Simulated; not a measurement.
Consider a 16-atom cell of Ti(C,O) started in the rock salt structure, site fractions C 0.500, O 0.500, short-range order -0.17 in the first shell of the mixed sites (0 is random, a negative value favours unlike neighbours), space group Imma at the end, an ordered arrangement that its symmetry holds. Its start:

```xyz
16
Lattice="-0.0055 4.3217 4.3284 4.3217 -0.0055 4.3284 4.3162 4.3162 0.0000" Properties=species:S:1:pos:R:3 pbc="T T T"
Ti     0.0000     0.0000    -0.0734
Ti     2.1581     2.1581    -0.0734
Ti     2.2504    -0.0923     2.1642
Ti     4.3384     2.1359     2.1642
Ti    -0.0222     2.1803     2.1642
Ti     2.0658     4.4086     2.1642
Ti     2.1581     2.1581     4.4017
Ti     4.3162     4.3162     4.4017
O      2.1581     2.1581     2.1642
O      4.3163     4.3163     2.1642
C      4.3190     2.1554     4.3284
O      6.4771     4.3135     4.3284
O      2.1554     4.3190     4.3284
C      4.3135     6.4771     4.3284
C      4.3163     4.3162     6.4926
C      6.4744     6.4744     6.4926
```

The mixing enthalpy is taken against the end members in the rock salt type (which need not be the stable form of TiO), relaxed in the same cell and mesh, with TiO held in the symmetric form, which may not be a minimum.

Computed with PBE (plane waves to 420 eV, PAW). Spin–orbit coupling is left out; the runs are not spin-polarised. Its k-point mesh 5×5×5, Fermi–Dirac width 0.05 eV.

```csv
end member,weight,volume per atom (Å³)
TiC,0.500,10.17
TiO,0.500,9.80
```

### Question
Predict the alloy's volume, bond lengths and mixing enthalpy.

### Answer
- volume per atom: 10.05 Å³
- C–Ti bonds: 2.122 Å on average, from 2.063 to 2.161 (24)
- O–Ti bonds: 2.196 Å on average, from 2.158 to 2.254 (24)
- mixing enthalpy per site of the mixed sublattice: -345 meV
- departure of the mean lattice parameter from Vegard's line: +0.2 %
